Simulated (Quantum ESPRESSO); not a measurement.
```yaml
crystal:
  lattice:
    - [2.96054, 0.00000, 0.00000]
    - [-1.48027, 2.56390, 0.00000]
    - [0.00000, 0.00000, 5.91589]
  atoms:
    - { symbol: Nb, position: [0.00000, 0.00000, 0.52536] }
    - { symbol: Nb, position: [0.00000, 0.00000, 0.00000] }
    - { symbol: N, position: [0.66667, 0.33333, 0.25000] }
    - { symbol: N, position: [0.33333, 0.66667, 0.75000] }
```

Level of theory: LDA (PZ), GBRV 1.5 ultrasoft (LDA) pseudopotentials (plane waves; Quantum ESPRESSO 7.5).

The set-up and first iterations of a Quantum ESPRESSO log for NbN (P3m1, 4 atoms in the cell):

```
     Message from routine setup:
     using ibrav=0 with symmetry is DISCOURAGED, use correct ibrav instead
     G-vector sticks info
     --------------------
     sticks:   dense  smooth     PW     G-vecs:    dense   smooth      PW
     Sum         685     349    109                29319    10389    1825

     bravais-lattice index     =            0
     lattice parameter (alat)  =       5.5946  a.u.
     unit-cell volume          =     303.0313 (a.u.)^3
     number of atoms/cell      =            4
     number of atomic types    =            2
     number of electrons       =        36.00
     number of Kohn-Sham states=           22
     kinetic-energy cutoff     =      40.0000  Ry
     charge density cutoff     =     320.0000  Ry
     scf convergence threshold =      1.0E-09
     mixing beta               =       0.4000
     number of iterations used =            8  plain     mixing
     energy convergence thresh.=      1.0E-04
   [... lines left out ...]
     Using radial grid of  729 points,  4 beta functions with:
     Q(r) pseudized with  8 coefficients,  rinner =    0.900   0.900   0.900

     atomic species   valence    mass     pseudopotential
     Nb               13.00    92.90640     Nb( 1.00)
     N                 5.00    14.00700     N ( 1.00)

      6 Sym. Ops. (no inversion) found

   Cartesian axes

     site n.     atom                  positions (alat units)
         1        Nb     tau(   1) = (   0.0000000   0.0000000   1.0497898  )
         2        Nb     tau(   2) = (   0.0000000   0.0000000   0.0000000  )
         3        N      tau(   3) = (   0.5000000   0.2886751   0.4995621  )
         4        N      tau(   4) = (  -0.0000000   0.5773503   1.4986863  )

     number of k points=    17  Fermi-Dirac smearing, width (Ry)=  0.0073
                       cart. coord. in units 2pi/alat
        k(    1) = (   0.0000000   0.0000000   0.0000000), wk =   0.0185185
        k(    2) = (   0.0000000   0.0000000   0.1668128), wk =   0.0370370
        k(    3) = (   0.0000000   0.1924501   0.0000000), wk =   0.1111111
   [... 14 lines left out ...]

     Dense  grid:    29319 G-vectors     FFT dimensions: (  32,  32,  64)

     Smooth grid:    10389 G-vectors     FFT dimensions: (  24,  24,  45)

     Initial potential from superposition of free atoms

     starting charge      35.9957, renormalised to      36.0000
     Self-consistent Calculation

     iteration #  1     ecut=    40.00 Ry     beta= 0.40

     total energy              =    -276.26437063 Ry
     estimated scf accuracy    <       1.77550656 Ry

     iteration #  2     ecut=    40.00 Ry     beta= 0.40

     total energy              =    -276.74672497 Ry
     estimated scf accuracy    <       0.50535310 Ry

     iteration #  3     ecut=    40.00 Ry     beta= 0.40

     total energy              =    -276.82359153 Ry
     estimated scf accuracy    <       0.03843773 Ry
```

Problem. How does the run end?

Solution. The relaxation ended unconverged. It gives no final result for the task that was set. BFGS gave up after its history had already been reset, with a gradient error of 2.2E-04 Ry/Bohr, still above the force threshold of 3.9E-05 Ry/Bohr. The log also warns once of an eigenvalue that was not converged (c_bands). The log goes on:

```
   [... 8 blocks of this kind left out ...]

     iteration # 12     ecut=    40.00 Ry     beta= 0.40

     total energy              =    -276.82776450 Ry
     estimated scf accuracy    <          5.8E-09 Ry

     iteration # 13     ecut=    40.00 Ry     beta= 0.40
     End of self-consistent calculation

     the Fermi energy is    18.0793 ev

!    total energy              =    -276.82776450 Ry
     estimated scf accuracy    <          2.1E-10 Ry
     smearing contrib. (-TS)   =      -0.00248514 Ry
     internal energy E=F+TS    =    -276.82527936 Ry

     convergence has been achieved in  13 iterations

     Forces acting on atoms (cartesian axes, Ry/au):

     atom    1 type  1   force =     0.00000000    0.00000000   -0.13282819
     atom    2 type  1   force =     0.00000000   -0.00000000    0.08633159
     atom    3 type  2   force =     0.00000000    0.00000000    0.01247221
     atom    4 type  2   force =     0.00000000    0.00000000    0.03402440

     Total force =     0.162511     Total SCF correction =     0.000062

     BFGS Geometry Optimization
     Energy error            =      2.6E-02 Ry
     Gradient error          =      1.3E-01 Ry/Bohr

     number of scf cycles    =   1
   [... lines left out ...]
     the Fermi energy is    18.0624 ev
!    total energy              =    -276.84620279 Ry
     Total force =     0.000263     Total SCF correction =     0.000005
   [... lines left out ...]

     bfgs failed after  11 scf cycles and   7 bfgs steps, convergence not achieved
     (criteria: energy <  1.0E-04 Ry, force <  3.9E-05 Ry/Bohr)

     End of BFGS Geometry Optimization

     Final energy             =    -276.8462027920 Ry

     File ./tmp/nbn.bfgs deleted, as requested
Begin final coordinates

ATOMIC_POSITIONS (crystal)
Nb              -0.0000000000       -0.0000000000        0.5063286071
Nb              -0.0000000000       -0.0000000000        0.0063270834
N                0.6666666700        0.3333333300        0.2562920059
N                0.3333333300        0.6666666700        0.7564073036
End final coordinates

   JOB DONE.
```

The starting cell comes from a database of computed structures (which also holds hypothetical and non-ambient phases and stackings), without a prior relaxation at this level. Its lattice was rescaled by up to half a per cent. For this run, on top of that: one atom moved by 0.15 angstrom.

The run was DFT, LDA (PZ), plane waves, GBRV 1.5 ultrasoft (LDA) pseudopotentials. Main settings of its input:

| setting | value |
|---|---|
| ecutwfc | 40 Ry |
| ecutrho | 320 Ry |
| occupations | smearing |
| smearing | fermi-dirac |
| degauss | 0.0073499 Ry |
| potentials | {Nb: nb_lda_v1.uspp.F.UPF, N: n_lda_v1.2.uspp.F.UPF} |
| K_POINTS | automatic 6 6 3 0 0 0 |
| forc_conv_thr | 3.9e-05 Ry/bohr |
| conv_thr | 1e-09 Ry |
| mixing_beta | 0.4 |
